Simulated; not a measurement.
The complex Ru vacancy + Pt on the Ru site in hcp Ru (the Ru site; Ru 2.72 Å away) and its isolated parts, neutral cells.

All values below come from PBE, PAW (plane waves to 420 eV). Details: 48-site cell; 4×4×4 shifted k-points; no spin–orbit coupling; not converged in cell size; the relaxation kept the symmetry of the starting site; flagged in the runs: for some of the defects a host that isn't quite at rest in this cell.

| defect | charge | E_f, elements as references (eV) |
|---|---|---|
| Ru vacancy | 0 | 2.78 |
| Pt on the Ru site | 0 | -0.06 |

Question: Is the complex bound, and by how much?

Answer: The complex has E_f = 2.50 eV: 2.78 + -0.06 − (2.50) = 0.22 eV, bound.
